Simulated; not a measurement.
Consider Nb₃Sn in the A15 (Cr3Si type) structure (space group Pm-3n, No. 223; a = 5.2586 Å). Axes: x, y, z lie along the cube axes.

Calculations: PBEsol (PAW, without spin-orbit coupling).

For the base:

- Pressure: 0.0 GPa
- Shortest interatomic distance: 2.629 Å

It is then changed as follows: biaxial strain +0.74 %, plane normal [001], relaxed out of plane (Cartesian); in-plane vectors clamped, the third vector and the atoms free.

Question: Estimate the effect on the energy relative to the base, pressure and shortest interatomic distance.

Answer: The energy (electronic free energy at 0.05 eV Fermi-Dirac smearing) grows by 0.9 meV/atom, though by much less when extrapolated to zero smearing; the pressure (mean of the normal stresses, compression positive) goes from zero to -1.0 GPa; the shortest interatomic distance shrinks by 0.036 Å (2.629 Å → 2.593 Å).

Without a gap, meshes like the base's 9×9×9 leave anisotropic stresses uncertain by several tenths of a GPa, and small strain energies with them. Stability against distortions was not tested. All final runs are without spin polarisation.
